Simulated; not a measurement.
A periodic model of amorphous Al₇₂O₁₀₈:

```yaml
crystal:
  lattice:
    - [12.59329, -0.15443, -0.26815]
    - [-0.15443, 12.86606, -0.20311]
    - [-0.26815, -0.20311, 13.05015]
  atoms:
    - { symbol: Al, position: [0.32058, 0.77371, 0.69068] }
    - { symbol: Al, position: [0.53516, 0.28900, 0.38272] }
    - { symbol: Al, position: [0.15608, 0.89143, 0.31295] }
    - { symbol: Al, position: [0.51116, 0.86150, 0.80232] }
    - { symbol: Al, position: [0.38789, 0.41452, 0.81495] }
    - { symbol: Al, position: [0.08746, 0.71279, 0.37660] }
    - { symbol: Al, position: [0.38326, 0.15149, 0.46401] }
    - { symbol: Al, position: [0.84954, 0.16691, 0.04799] }
    - { symbol: Al, position: [0.33819, 0.76774, 0.25433] }
    - { symbol: Al, position: [0.06913, 0.03087, 0.98406] }
    - { symbol: Al, position: [0.11726, 0.14926, 0.43421] }
    - { symbol: Al, position: [0.68784, 0.12494, 0.44599] }
    - { symbol: Al, position: [0.54755, 0.93288, 0.36574] }
    - { symbol: Al, position: [0.15507, 0.07746, 0.21672] }
    - { symbol: Al, position: [0.97920, 0.77167, 0.71218] }
    - { symbol: Al, position: [0.60709, 0.67304, 0.59006] }
    - { symbol: Al, position: [0.90463, 0.58792, 0.99766] }
    - { symbol: Al, position: [0.77451, 0.33260, 0.32932] }
    - { symbol: Al, position: [0.44152, 0.81862, 0.49372] }
    - { symbol: Al, position: [0.74509, 0.44629, 0.54296] }
    - { symbol: Al, position: [0.81952, 0.34191, 0.88329] }
    - { symbol: Al, position: [0.86846, 0.70232, 0.34645] }
    - { symbol: Al, position: [0.59896, 0.37812, 0.95656] }
    - { symbol: Al, position: [0.79482, 0.82244, 0.54395] }
    - { symbol: Al, position: [0.54108, 0.06903, 0.59114] }
    - { symbol: Al, position: [0.43216, 0.24595, 0.94809] }
    - { symbol: Al, position: [0.75861, 0.87556, 0.82918] }
    - { symbol: Al, position: [0.72685, 0.79670, 0.06075] }
    - { symbol: Al, position: [0.18671, 0.47893, 0.92295] }
    - { symbol: Al, position: [0.38684, 0.43139, 0.06442] }
    - { symbol: Al, position: [0.93410, 0.82175, 0.93351] }
    - { symbol: Al, position: [0.69610, 0.10911, 0.85048] }
    - { symbol: Al, position: [0.35231, 0.28526, 0.20730] }
    - { symbol: Al, position: [0.49052, 0.55145, 0.44332] }
    - { symbol: Al, position: [0.51142, 0.11921, 0.20089] }
    - { symbol: Al, position: [0.92027, 0.25100, 0.47259] }
    - { symbol: Al, position: [0.10263, 0.93310, 0.54817] }
    - { symbol: Al, position: [0.23260, 0.51241, 0.33340] }
    - { symbol: Al, position: [0.71933, 0.54389, 0.91698] }
    - { symbol: Al, position: [0.74937, 0.90157, 0.31112] }
    - { symbol: Al, position: [0.79384, 0.41896, 0.10250] }
    - { symbol: Al, position: [0.36553, 0.97891, 0.20844] }
    - { symbol: Al, position: [0.27433, 0.14994, 0.06103] }
    - { symbol: Al, position: [0.17759, 0.34578, 0.70481] }
    - { symbol: Al, position: [0.94001, 0.88338, 0.22777] }
    - { symbol: Al, position: [0.43415, 0.54388, 0.23853] }
    - { symbol: Al, position: [0.49505, 0.62737, 0.80163] }
    - { symbol: Al, position: [0.05362, 0.44043, 0.13411] }
    - { symbol: Al, position: [0.54778, 0.47150, 0.63688] }
    - { symbol: Al, position: [0.33086, 0.97945, 0.66097] }
    - { symbol: Al, position: [0.99684, 0.23148, 0.74944] }
    - { symbol: Al, position: [0.15710, 0.59210, 0.71806] }
    - { symbol: Al, position: [0.90344, 0.01695, 0.44958] }
    - { symbol: Al, position: [0.39042, 0.20272, 0.69909] }
    - { symbol: Al, position: [0.14329, 0.92139, 0.76209] }
    - { symbol: Al, position: [0.12065, 0.71286, 0.92109] }
    - { symbol: Al, position: [0.96764, 0.22578, 0.23699] }
    - { symbol: Al, position: [0.46851, 0.84425, 0.03449] }
    - { symbol: Al, position: [0.67193, 0.50538, 0.32045] }
    - { symbol: Al, position: [0.14844, 0.50709, 0.51282] }
    - { symbol: Al, position: [0.94390, 0.42220, 0.61206] }
    - { symbol: Al, position: [0.94161, 0.61812, 0.56588] }
    - { symbol: Al, position: [0.64260, 0.70437, 0.25589] }
    - { symbol: Al, position: [0.22088, 0.14617, 0.84581] }
    - { symbol: Al, position: [0.33622, 0.37572, 0.52314] }
    - { symbol: Al, position: [0.32025, 0.65419, 0.05052] }
    - { symbol: Al, position: [0.42939, 0.03243, 0.85880] }
    - { symbol: Al, position: [0.62057, 0.30323, 0.73318] }
    - { symbol: Al, position: [0.55339, 0.61794, 0.03843] }
    - { symbol: Al, position: [0.63564, 0.02816, 0.02454] }
    - { symbol: Al, position: [0.80631, 0.05644, 0.65283] }
    - { symbol: Al, position: [0.04888, 0.27127, 0.99007] }
    - { symbol: O, position: [0.22994, 0.42127, 0.44166] }
    - { symbol: O, position: [0.63078, 0.55048, 0.52015] }
    - { symbol: O, position: [0.35408, 0.11990, 0.94441] }
    - { symbol: O, position: [0.81119, 0.30498, 0.01891] }
    - { symbol: O, position: [0.62176, 0.09613, 0.13710] }
    - { symbol: O, position: [0.75596, 0.62746, 0.29384] }
    - { symbol: O, position: [0.76285, 0.44727, 0.40902] }
    - { symbol: O, position: [0.73429, 0.40744, 0.22244] }
    - { symbol: O, position: [0.38406, 0.54915, 0.80570] }
    - { symbol: O, position: [0.04222, 0.03254, 0.47312] }
    - { symbol: O, position: [0.40746, 0.28843, 0.44636] }
    - { symbol: O, position: [0.60792, 0.88971, 0.04902] }
    - { symbol: O, position: [0.21967, 0.73119, 0.01271] }
    - { symbol: O, position: [0.18709, 0.47555, 0.64189] }
    - { symbol: O, position: [0.39109, 0.08125, 0.12692] }
    - { symbol: O, position: [0.84422, 0.52406, 0.61546] }
    - { symbol: O, position: [0.88698, 0.74162, 0.60200] }
    - { symbol: O, position: [0.55928, 0.60289, 0.30123] }
    - { symbol: O, position: [0.29001, 0.51913, 0.01542] }
    - { symbol: O, position: [0.06282, 0.95043, 0.22986] }
    - { symbol: O, position: [0.49170, 0.52195, 0.11280] }
    - { symbol: O, position: [0.48985, 0.68910, 0.50787] }
    - { symbol: O, position: [0.80197, 0.84521, 0.18193] }
    - { symbol: O, position: [0.78248, 0.65482, 0.99401] }
    - { symbol: O, position: [0.73105, 0.23318, 0.80199] }
    - { symbol: O, position: [0.68117, 0.40728, 0.84955] }
    - { symbol: O, position: [0.57225, 0.05604, 0.89734] }
    - { symbol: O, position: [0.67720, 0.00515, 0.37087] }
    - { symbol: O, position: [0.68442, 0.08985, 0.58348] }
    - { symbol: O, position: [0.38682, 0.85608, 0.14953] }
    - { symbol: O, position: [0.97706, 0.75713, 0.27619] }
    - { symbol: O, position: [0.43672, 0.90499, 0.91646] }
    - { symbol: O, position: [0.58909, 0.60064, 0.90772] }
    - { symbol: O, position: [0.98952, 0.69422, 0.97140] }
    - { symbol: O, position: [0.32788, 0.08959, 0.76365] }
    - { symbol: O, position: [0.02646, 0.35831, 0.69758] }
    - { symbol: O, position: [0.37656, 0.26901, 0.82316] }
    - { symbol: O, position: [0.09274, 0.41749, 0.00123] }
    - { symbol: O, position: [0.43643, 0.47487, 0.54725] }
    - { symbol: O, position: [0.88018, 0.96141, 0.32606] }
    - { symbol: O, position: [0.53546, 0.18848, 0.69331] }
    - { symbol: O, position: [0.55166, 0.42851, 0.36332] }
    - { symbol: O, position: [0.25174, 0.13382, 0.42758] }
    - { symbol: O, position: [0.63568, 0.81766, 0.82279] }
    - { symbol: O, position: [0.04619, 0.87927, 0.65797] }
    - { symbol: O, position: [0.95204, 0.28626, 0.87108] }
    - { symbol: O, position: [0.75418, 0.00545, 0.77209] }
    - { symbol: O, position: [0.90785, 0.29673, 0.34058] }
    - { symbol: O, position: [0.35484, 0.64994, 0.18621] }
    - { symbol: O, position: [0.17797, 0.21371, 0.96540] }
    - { symbol: O, position: [0.63522, 0.70181, 0.12018] }
    - { symbol: O, position: [0.27761, 0.88301, 0.76200] }
    - { symbol: O, position: [0.06932, 0.15225, 0.29765] }
    - { symbol: O, position: [0.16548, 0.60506, 0.41760] }
    - { symbol: O, position: [0.68007, 0.47143, 0.03407] }
    - { symbol: O, position: [0.37039, 0.55586, 0.35887] }
    - { symbol: O, position: [0.41601, 0.82724, 0.35774] }
    - { symbol: O, position: [0.53349, 0.14545, 0.45998] }
    - { symbol: O, position: [0.57849, 0.59644, 0.69866] }
    - { symbol: O, position: [0.67499, 0.24737, 0.37578] }
    - { symbol: O, position: [0.30142, 0.30014, 0.63309] }
    - { symbol: O, position: [0.79892, 0.85932, 0.96443] }
    - { symbol: O, position: [0.23674, 0.40260, 0.82422] }
    - { symbol: O, position: [0.14014, 0.21659, 0.75533] }
    - { symbol: O, position: [0.84582, 0.95502, 0.55879] }
    - { symbol: O, position: [0.23533, 0.67615, 0.65525] }
    - { symbol: O, position: [0.65424, 0.37898, 0.62152] }
    - { symbol: O, position: [0.50229, 0.38970, 0.73541] }
    - { symbol: O, position: [0.79491, 0.80239, 0.40681] }
    - { symbol: O, position: [0.11594, 0.84562, 0.43743] }
    - { symbol: O, position: [0.61989, 0.83251, 0.29553] }
    - { symbol: O, position: [0.84973, 0.33531, 0.55134] }
    - { symbol: O, position: [0.17271, 0.04960, 0.08194] }
    - { symbol: O, position: [0.25065, 0.98671, 0.27735] }
    - { symbol: O, position: [0.45803, 0.40761, 0.94603] }
    - { symbol: O, position: [0.02732, 0.63997, 0.68279] }
    - { symbol: O, position: [0.57078, 0.24774, 0.96696] }
    - { symbol: O, position: [0.05447, 0.24667, 0.50071] }
    - { symbol: O, position: [0.98161, 0.14106, 0.00275] }
    - { symbol: O, position: [0.85340, 0.48990, 0.90338] }
    - { symbol: O, position: [0.44646, 0.70637, 0.00905] }
    - { symbol: O, position: [0.35450, 0.42266, 0.20552] }
    - { symbol: O, position: [0.75660, 0.08598, 0.97514] }
    - { symbol: O, position: [0.47560, 0.97090, 0.72735] }
    - { symbol: O, position: [0.08207, 0.80439, 0.82873] }
    - { symbol: O, position: [0.52310, 0.93759, 0.50103] }
    - { symbol: O, position: [0.67605, 0.78830, 0.59490] }
    - { symbol: O, position: [0.20127, 0.76584, 0.28380] }
    - { symbol: O, position: [0.91271, 0.14074, 0.68603] }
    - { symbol: O, position: [0.19511, 0.99942, 0.62845] }
    - { symbol: O, position: [0.36739, 0.28644, 0.06561] }
    - { symbol: O, position: [0.83814, 0.13630, 0.45648] }
    - { symbol: O, position: [0.01994, 0.30482, 0.13660] }
    - { symbol: O, position: [0.14346, 0.58960, 0.85535] }
    - { symbol: O, position: [0.00384, 0.91557, 0.00574] }
    - { symbol: O, position: [0.96438, 0.66074, 0.43582] }
    - { symbol: O, position: [0.13398, 0.02771, 0.85883] }
    - { symbol: O, position: [0.88106, 0.81631, 0.80023] }
    - { symbol: O, position: [0.39392, 0.09177, 0.58652] }
    - { symbol: O, position: [0.24306, 0.19932, 0.19456] }
    - { symbol: O, position: [0.44303, 0.74671, 0.75719] }
    - { symbol: O, position: [0.13957, 0.49168, 0.23016] }
    - { symbol: O, position: [0.85849, 0.16156, 0.17901] }
    - { symbol: O, position: [0.91952, 0.50043, 0.10647] }
    - { symbol: O, position: [0.47609, 0.01984, 0.28890] }
    - { symbol: O, position: [0.01278, 0.49596, 0.52524] }
    - { symbol: O, position: [0.47584, 0.23972, 0.25949] }
    - { symbol: O, position: [0.34983, 0.85283, 0.58416] }
```

Methods: PBE, scalar-relativistic without spin-orbit coupling; r2SCAN, scalar-relativistic without spin-orbit coupling. Neutral PBE cell, which sets geometry, pressure and energy: sampling: a 2×2×2 Γ-centred mesh; Fermi-Dirac width 0.02 eV; no spin polarisation.

It comes from a melt-quench run on a machine-learned potential (CHGNet), relaxed afterwards by DFT. O atoms were pushed apart under 1.9 Å during the dynamics, to hinder bonds among them. The hot cell started wider than the set density and was brought back towards it in steps. It is the lowest in DFT energy of 4 quenches. It is a model cell: composition and starting density were chosen by hand, and all elements were melted together. No dispersion term was used. Its density started from a set value of 2.88 and ended at 2.88 g/cm³. Cooling (nominally 280 K/ps over its main leg) ran many orders faster than in experiment, which tends to leave more defects and strain. A cell of this size samples the disorder only roughly. The volume was held where the preparation left it and the shape relaxed.

Task: Give the pressure, the energy against reference phases and the spacing of the highest filled and lowest empty levels.

Result: 
| Property | Result |
|---|---|
| Pressure on a 2×2×2 Γ-centred mesh | 2.0 kbar |
| Largest force and stress component on that mesh (the relaxation ran on the zone centre alone) | 0.03 eV/Å and 0.2 GPa |
| Energy relative to corundum (lowest mix at this level among the phases computed, not always the ambient ones) | 0.169 eV/atom |
| Level gap on a 2×2×2 Γ-centred mesh (PBE) | 3.28 eV |
| Level gap at the zone centre (PBE) | 3.28 eV |
| Level gap at the zone centre (r2SCAN) | 3.88 eV |
| Distance between the nearest levels spread over more than a fifth of the atoms or a third of the atoms of their main element (six at least) (PBE, zone centre) | 4.03 eV |

Task: At PBE and the zone centre, how localised are the states just below and above the Fermi level (participation number: the atoms over which a state spreads)?

Result: The highest filled state is spread over 6.9 atoms' worth, largest on O162, with weights by element (charge in smoothed Voronoi cells) O 0.95, Al 0.05. The lowest empty state is spread over 142.8 atoms' worth, largest on O176, with weights by element (charge in smoothed Voronoi cells) O 0.59, Al 0.41.

At PBE the levels at the filled edge of the gap are localised (band-tail or defect states), and the nearest spread-out levels lie 4.0 eV apart at the zone centre.

Bonds are counted up to Al-Al 2.66 Å, Al-O 2.26 Å, O-O 1.58 Å. Two cations that share two anions don't count as bonded, nor two that share one unless they lie closer than Al-Al 2.59 Å.
